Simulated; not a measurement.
The reference is AlAs in the zinc blende structure (space group F-43m, No. 216; a = 5.677 Å).

The other end (x = 1) is GaAs in the zinc blende structure (space group F-43m, No. 216): 22.73 Å³/atom, gap 0.97 eV.

Level of theory: Kohn–Sham DFT with the r2SCAN functional, run with PAW and 500 eV plane waves, without spin-orbit coupling, earlier PAW set.

For the base:

* **Valence-band top at Γ**: 0.00, 0.00, 0.00 eV

Perturbation: Ga replaces 75.0 % of the Al, ordered in a cell of 8 atoms (starting symmetry Amm2) and fully relaxed.

Tabulated Pauling electronegativity and covalent radius: Al 1.61, 1.21 Å; Ga 1.81, 1.22 Å.

Starting cell:

```xyz
8
Lattice="0.0000 -2.8342 -2.8342 -5.6683 2.8342 -2.8342 5.6683 2.8342 -2.8342" Properties=species:S:1:pos:R:3 pbc="T T T"
As    -1.4171     1.4171    -4.2512
As     1.4171     4.2512    -4.2512
As     1.4171     1.4171    -1.4171
As     4.2512     1.4171    -4.2512
Ga     0.0000     0.0000     0.0000
Ga    -2.8342     2.8342    -5.6683
Ga    -2.8342     0.0000    -2.8342
Al     0.0000     2.8342    -2.8342
```

**Question.** Predict the new deviation of the volume from the linear.

**Answer.** The deviation of the volume from the linear (Vegard-type) interpolation comes out as 0.0 %.

**Question.** Estimate the effect on the mean first-shell distances.

**Answer.** The mean first-shell distances is Al–As 2.452 Å (end compound 2.458 Å), Ga–As 2.456 Å (end compound 2.453 Å).

**Question.** What happens to the valence-band top at Γ?

**Answer.** The valence-band top at Γ (three highest levels, from the VBM) becomes 0.00, -0.01, -0.01 eV (base: 0.00, 0.00, 0.00 eV).

Each cell is one ordered arrangement of few atoms, which overstates ordering effects compared with a random alloy. Gaps are Kohn–Sham eigenvalue differences; semilocal functionals usually give less than the measured gap. Whether these cells are dynamically stable was not tested.
